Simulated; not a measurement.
Several settings converged on Li3YBi2 (P3m1, 6 atoms in the cell)

```yaml
crystal:
  lattice:
    - [4.61481, 0.00000, 0.00000]
    - [-2.30741, 3.99654, 0.00000]
    - [0.00000, 0.00000, 7.28770]
  atoms:
    - { symbol: Li, position: [0.66667, 0.33333, 0.35780] }
    - { symbol: Li, position: [0.33333, 0.66667, 0.64906] }
    - { symbol: Li, position: [0.00000, 0.00000, 0.50000] }
    - { symbol: Y, position: [0.00000, 0.00000, 0.00000] }
    - { symbol: Bi, position: [0.66667, 0.33333, 0.75259] }
    - { symbol: Bi, position: [0.33333, 0.66667, 0.24741] }
```

Base method: PBEsol, default PAW files made with PBE (plane waves).

Base settings: basis.ecutwfc = 420 eV; kpoints.mp_grid.grid = 7 7 4; hamiltonian.xc = pbesol; hamiltonian.pseudopotentials = {kind: paw} (the program's default PAW files); scf.occupations.method = gaussian; scf.occupations.width = 0.1 eV.

The count of work is k-points × plane waves × bands × iterations; it is no time. Core times come from one kind of shared machine, to one figure; runs under 30 s give none.

**The cutoff for other potential files**

Level: DFT, PBEsol, plane waves, harder PAW files (source: dft) made with PBE.

In this ladder: hamiltonian.pseudopotentials = {kind: paw, source: dft}.

The second cell is the first with its lattice scaled by 0.98.

The mesh stays at the base's, so the ladder's end is converged at best in this setting alone.

Only quantities that move along the ladder and can be compared are tabulated.

```tsv
basis.ecutwfc	free energy less the last step's (meV/atom)	energy of the compressed cell less the first (meV/atom)	pressure without the Pulay estimate (GPa)	count of work / last	core time / last (rough)
350 eV	405.52	5.45	-17.27	0.10	–
430 eV	70.40	3.58	-3.78	0.14	–
545 eV	6.77	3.74	-1.21	0.21	–
665 eV	0.61	3.79	-0.86	0.28	–
780 eV	0.24	3.79	-0.83	0.36	–
935 eV	0.16	3.79	-0.83	0.47	0.4
1170 eV	0.09	3.78	-0.83	0.65	0.7
1560 eV	0.00	3.79	-0.83	1.0	1
```

Coarsest basis.ecutwfc that holds the free energy within 2 meV/atom of the last step, with all finer ones: 665 eV, at 0.28 of the last step's count of work; the step before is off by 6.8 meV/atom.

Coarsest basis.ecutwfc that holds the energy of the compressed cell less the first within 1 meV/atom of the last step, with all finer ones: 430 eV, at 0.14 of the last step's count of work; the step before is off by 1.7 meV/atom.

Coarsest basis.ecutwfc that holds the pressure without the Pulay estimate within 0.5 GPa of the last step, with all finer ones: 545 eV, at 0.21 of the last step's count of work; the step before is off by 2.9 GPa.

The energy difference between the two cells stays within 1 meV/atom of the last step's from 430 eV on, the total only from 665 eV on: much of the error is common to both cells and cancels.

At the lowest cutoff the pressure without the Pulay estimate lies 16.4 GPa under the last step's, the usual sign of Pulay stress in an incomplete plane-wave basis.

**The relaxed cell against the cutoff**

On Li₃YBi₂ (P-3m1, 6 atoms in the cell): atoms on their sites.

In this ladder: relax = cell and atoms.

The mesh stays at the base's, so the ladder's end is converged at best in this setting alone.

Only quantities that move along the ladder and can be compared are tabulated.

```tsv
basis.ecutwfc	relaxed volume (Å³/atom)	relaxation steps	core time / last (rough)
210 eV	22.327	39	1
250 eV	21.981	25	0.9
295 eV	21.979	13	0.6
355 eV	21.948	8	0.5
420 eV	21.948	5	0.4
505 eV	21.949	5	0.4
630 eV	21.949	5	0.7
840 eV	21.949	5	1
```

Coarsest basis.ecutwfc that holds the relaxed volume within 0.11 Å³/atom of the last step, with all finer ones: 250 eV; the step before is off by 0.38 Å³/atom.

At the lowest cutoff the cell relaxes to a volume 1.7 % larger than at the highest. The program relaxes on a stress corrected for the finite basis.

On the base run: the starting cell comes from a database of computed structures (which also holds hypothetical and non-ambient phases and stackings), without a prior relaxation at this level. Its lattice was rescaled by up to half a per cent. One atom was moved a little off its site on purpose.

Keys are those of the program.
